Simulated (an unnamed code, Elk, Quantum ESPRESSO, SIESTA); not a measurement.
# One structure in several programs: SrVO3 (Pm-3m, 5 atoms in the cell)

Self-consistent single point, at a second geometry (lattice scaled by 0.98). First geometry:

```xyz
5
Lattice="3.9692 0.0000 0.0000 0.0000 3.9692 0.0000 0.0000 0.0000 3.9692" Properties=species:S:1:pos:R:3 pbc="T T T"
Sr     0.0000     0.0000     0.0000
V      1.9846     1.9846     1.9846
O      1.9846     0.0000     1.9846
O      0.0000     1.9846     1.9846
O      1.9846     1.9846     0.0000
```
Moments meant for the start (each program seeds them in its own way; μB, in the order of the atoms Sr V O O O): 0.0 2.0 0.0 0.0 0.0.

Shared settings, as the unnamed code writes them: kpoints.mp_grid.grid = 7 7 7; scf.occupations.method = gaussian; scf.occupations.width = 0.1 eV. Potentials and cutoffs stand in the table.

```tsv
code	model	ΔF from the first geometry (meV/atom)	pressure (GPa)	size of the net moment (μB/atom)	cutoff
Elk	PBE, all-electron FP-LAPW, Elk's shipped species files, APW+lo basis with extra local orbitals	–	–	0.00	rgkmax 7.5
unnamed code	PBE, default PAW files	–	-4.94	0.00	default
Quantum ESPRESSO	PBE, PseudoDojo standard norm-conserving (PBE) pseudopotentials	-36.5	-3.47	0.17	85 Ry
SIESTA	GGA PBE, numerical atomic orbitals DZP, PseudoDojo PBE standard norm-conserving potentials (rewritten from UPF to PSML)	-27.8	-1.07	0.17	grid 300 Ry
```

A dash marks a value that a program does not give, or that is left out as unsure.

The net moments differ, which can mean other magnetic states; other values may part for that reason too.

On the unnamed code's run: the starting moments vanished: the run ended non-magnetic, which need not be the lowest state. The program warned that a starting moment was not kept. At the first geometry its run ended magnetic (0.87 μB per cell), so its energy change would mix two magnetic states and is left out.

The spread over the programs that give each value: pressure within 3.87 GPa; size of the net moment within 0.17 μB/atom.

SIESTA uses small atom-centred bases, whose incompleteness enters pressures, forces and empty levels differently from a plane-wave cutoff. Elk treats all electrons, but the usual bases taken here (sphere radii, linearisation, local orbitals, empty states) were not tested for convergence, so the values are no reference for the others. The unnamed code's pressure is given at a fixed set of plane waves, as the other plane-wave codes print theirs; with its correction for the finite basis it is -4.33 GPa (the shift of 0.62 GPa shows how far the cutoff is from converged). In the pressure, SIESTA (by 3.14) lies more than 1 GPa from the median of the plane-wave programs.

The starting cell comes from a database of computed structures (which also holds hypothetical and non-ambient phases and stackings), without a prior relaxation at this level. Its lattice was rescaled by a random factor within 2.5 % of one. For this run, on top of that: lattice scaled by 0.98.

Left out of this page: GPAW and FLEUR (failed or unconverged).

Keys are those of the unnamed code.
